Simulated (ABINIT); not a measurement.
**ABINIT run on K2BiAuBr6 (Fm-3m, 10 atoms in the cell): self-consistent single point**

Level of theory: LDA (PW92), norm-conserving pseudopotentials (PseudoDojo nc-sr-04 LDA standard) (plane waves; ABINIT).

Input:

```
# K2BiAuBr6, PseudoDojo nc-sr-04 LDA standard
pp_dirpath "./"
pseudos "K.upf, Bi.upf, Au.upf, Br.upf"
acell 3*1.0 Angstrom
rprim
         0.0000000000    5.7831480000    5.7831480000
         5.7831480000    0.0000000000    5.7831480000
         5.7831480000    5.7831480000   -0.0000000000
natom 10
ntypat 4
znucl 19 83 79 35
typat 1 1 2 3 4 4 4 4 4 4
xcart
        16.3928487873   16.3928487873   16.3928487873
         5.4642829291    5.4642829291    5.4642829291
         0.0000000000    0.0000000000    0.0000000000
        10.9285658582   10.9285658582   10.9285658582
         5.5357557498   10.9285658582   10.9285658582
        16.3213759666   10.9285658582   10.9285658582
        10.9285658582    5.5357557498   10.9285658582
        10.9285658582   16.3213759666   10.9285658582
        10.9285658582   10.9285658582    5.5357557498
        10.9285658582   10.9285658582   16.3213759666
ecut 76 Ry
occopt 7
tsmear 0.00036749
nband 59
kptopt 1
ngkpt 3 3 3
nshiftk 1
shiftk 0 0 0
nstep 80
toldfe 1.0e-09
prtwf 0
prtden 0
enunit 1
```

The program printed (abridged):

```
 Symmetries : space group Fm -3 m (#225); Bravais cF (face-center cubic)

 -outvars: echo values of preprocessed input variables --------
            acell      1.8897261329E+00  1.8897261329E+00  1.8897261329E+00 Bohr
             ecut      3.80000000E+01 Hartree
           enunit           1
              ixc       -1012
         kptrlatt        3    0    0      0    3    0      0    0    3
          kptrlen      4.63659784E+01
            natom          10
            nband          59
            ngfft          90      90      90
             nkpt           4
            nstep          80
             nsym          48
           ntypat           4
           occopt           7
            rprim      0.0000000000E+00  5.7831480000E+00  5.7831480000E+00
                       5.7831480000E+00  0.0000000000E+00  5.7831480000E+00
                       5.7831480000E+00  5.7831480000E+00 -0.0000000000E+00
          spgroup         225
           toldfe      1.00000000E-09 Hartree
           tsmear      3.67490000E-04 Hartree
            typat      1  1  2  3  4  4  4  4  4  4
             xred      7.5000000000E-01  7.5000000000E-01  7.5000000000E-01
                       2.5000000000E-01  2.5000000000E-01  2.5000000000E-01
                       0.0000000000E+00  0.0000000000E+00  0.0000000000E+00
                       5.0000000000E-01  5.0000000000E-01  5.0000000000E-01
                       7.4672999892E-01  2.5327000108E-01  2.5327000108E-01
                       2.5327000108E-01  7.4672999892E-01  7.4672999892E-01
                       2.5327000108E-01  7.4672999892E-01  2.5327000108E-01
                       7.4672999892E-01  2.5327000108E-01  7.4672999892E-01
                       2.5327000108E-01  2.5327000108E-01  7.4672999892E-01
                       7.4672999892E-01  7.4672999892E-01  2.5327000108E-01
            znucl       19.00000   83.00000   79.00000   35.00000

== DATASET  1 ==================================================================

 Real(R)+Recip(G) space primitive vectors, cartesian coordinates (Bohr,Bohr^-1):
 R(1)=  0.0000000 10.9285659 10.9285659  G(1)= -0.0457517  0.0457517  0.0457517
 R(2)= 10.9285659  0.0000000 10.9285659  G(2)=  0.0457517 -0.0457517  0.0457517
 R(3)= 10.9285659 10.9285659  0.0000000  G(3)=  0.0457517  0.0457517 -0.0457517
 Unit cell volume ucvol=  2.6104749E+03 bohr^3
 Angles (23,13,12)=  6.00000000E+01  6.00000000E+01  6.00000000E+01 degrees

 getcut: wavevector=  0.0000  0.0000  0.0000  ngfft=  90  90  90
         ecut(hartree)=     38.000   => boxcut(ratio)=   2.09875

12 -1012 2 -1 2170                            pspcod,pspxc,lmax,lloc,mmax
     nproj     2     2     2     0

12 -1012 3 -1 1456                            pspcod,pspxc,lmax,lloc,mmax
     nproj     2     2     2     2

12 -1012 3 -1 1324                            pspcod,pspxc,lmax,lloc,mmax
     nproj     2     2     2     1

12 -1012 2 -1 1084                            pspcod,pspxc,lmax,lloc,mmax
     nproj     2     2     2     0

   1.43855427E+04                                ecore*ucvol(ha*bohr**3)

_setup2: Arith. and geom. avg. npw (full set) are   29213.889   29213.872

--- !BeginCycle
solver: {iscf: 7, nstep: 80, nline: 4, wfoptalg: 0, }
tolerances: {toldfe: 1.00E-09, }
...

     iter   Etot(hartree)      deltaE(h)  residm     vres2
 ETOT  1  -382.39945064164    -3.824E+02 2.138E-01 9.608E+03
 ETOT  2  -383.15629975558    -7.568E-01 1.086E-02 1.488E+04
 ETOT  3  -383.92827598699    -7.720E-01 6.229E-03 2.927E+03
 ETOT  4  -384.03347054630    -1.052E-01 4.562E-03 6.441E+02
 ETOT  5  -384.06522573518    -3.176E-02 6.665E-04 6.061E+00
 ETOT  6  -384.06480675399     4.190E-04 4.726E-04 1.140E+01
   [... 2 lines left out ...]
 ETOT  9  -384.06534853398    -8.483E-06 7.583E-04 2.206E-03
 ETOT 10  -384.06534853955    -5.566E-09 8.522E-04 1.403E-03
 ETOT 11  -384.06534861869    -7.915E-08 7.452E-04 1.122E-06
 ETOT 12  -384.06534861884    -1.447E-10 5.945E-04 7.880E-07
 ETOT 13  -384.06534861887    -3.024E-11 2.986E-04 3.721E-09

 At SCF step   13, etot is converged :
  for the second time, diff in etot=  3.024E-11 < toldfe=  1.000E-09

 Cartesian components of stress tensor (hartree/bohr^3)
  sigma(1 1)=  1.26833368E-04  sigma(3 2)=  0.00000000E+00
  sigma(2 2)=  1.26833368E-04  sigma(3 1)=  0.00000000E+00
  sigma(3 3)=  1.26833368E-04  sigma(2 1)=  0.00000000E+00

 ----iterations are completed or convergence reached----

 reduced coordinates (array xred) for   10 atoms
       0.750000000000      0.750000000000      0.750000000000
       0.250000000000      0.250000000000      0.250000000000
       0.000000000000      0.000000000000      0.000000000000
       0.500000000000      0.500000000000      0.500000000000
       0.746729998923      0.253270001077      0.253270001077
       0.253270001077      0.746729998923      0.746729998923
       0.253270001077      0.746729998923      0.253270001077
       0.746729998923      0.253270001077      0.746729998923
       0.253270001077      0.253270001077      0.746729998923
       0.746729998923      0.746729998923      0.253270001077
 cartesian forces (eV/Angstrom) at end:
    1      0.00000000000000    -0.00000000000000    -0.00000000000000
    2     -0.00000000000000    -0.00000000000000     0.00000000000000
    3     -0.00000000000000    -0.00000000000000    -0.00000000000000
    4     -0.00000000000000    -0.00000000000000    -0.00000000000000
    5      0.01350616069989     0.00000000000000    -0.00000000000000
    6     -0.01350616069989    -0.00000000000000     0.00000000000000
    7     -0.00000000000000     0.01350616069989    -0.00000000000000
    8     -0.00000000000000    -0.01350616069989    -0.00000000000000
    9     -0.00000000000000    -0.00000000000000     0.01350616069989
   10     -0.00000000000000    -0.00000000000000    -0.01350616069989
 frms,max,avg= 6.0401387E-03 1.3506161E-02   0.000E+00  0.000E+00  0.000E+00 e/A
 length scales=  1.889726132886  1.889726132886  1.889726132886 bohr
              =  1.000000000000  1.000000000000  1.000000000000 angstroms
 Fermi (or HOMO) energy (eV) =   1.34353   Average Vxc (eV)=  -8.02472
 Eigenvalues (   eV  ) for nkpt=   4  k points:
 kpt#   1, nband= 59, wtk=  0.03704, kpt=  0.0000  0.0000  0.0000 (reduced coord)
-103.00671  -54.26912  -54.26912  -54.26912  -28.84211  -28.84196  -21.98327  -21.98327
 -21.95939  -21.95939  -21.95939  -13.56602  -13.06347  -13.06347  -13.06347  -12.92141
 -12.92141  -12.48100  -12.48100  -12.48100  -12.47810  -12.47810  -12.47810   -9.52235
  -3.01545   -3.01545   -3.01545   -2.67467   -2.61005   -2.61005   -2.13294   -2.13294
  -2.13294   -0.71999   -0.71999   -0.71999   -0.64554   -0.64554   -0.64554   -0.59576
  -0.59576   -0.59576   -0.11989   -0.11989   -0.11989    0.76106    0.76106    2.86126
   2.86126    2.86126    3.51994    4.29100    4.90080    6.01479    6.01479    6.85292
   6.85508    6.86117    6.96559
 prteigrs : prtvol=0 or 1, do not print more k-points.

--- !EnergyTerms
comment             : Components of total free energy in Hartree
kinetic             :  1.28263950276952E+02
hartree             :  1.19688140454569E+02
xc                  : -8.95449786175729E+01
Ewald energy        : -1.99020315702171E+02
psp_core            :  5.51069946258188E+00
local_psp           : -3.58206844563280E+02
non_local_psp       :  9.24400007005259E+00
internal            : -3.84065348618868E+02
'-kT*entropy'       : -1.22473940341877E-18
total_energy        : -3.84065348618868E+02
total_energy_eV     : -1.04509496285927E+04
band_energy         : -4.59821874136573E+01
...

-Cartesian components of stress tensor (GPa)         [Pressure= -3.7316E+00 GPa]
- sigma(1 1)=  3.73156590E+00  sigma(3 2)=  0.00000000E+00
- sigma(2 2)=  3.73156590E+00  sigma(3 1)=  0.00000000E+00
- sigma(3 3)=  3.73156590E+00  sigma(2 1)=  0.00000000E+00

 Calculation completed.
```

The run converged in 13 iterations.

The starting cell comes from a database of computed structures (which also holds hypothetical and non-ambient phases and stackings), without a prior relaxation at this level. Its lattice was rescaled by a random factor within 2.5 % of one. With a pressure of about -4 GPa the cell is away from its equilibrium volume at this level.

Cost on one core of a shared machine: roughly 10 min.
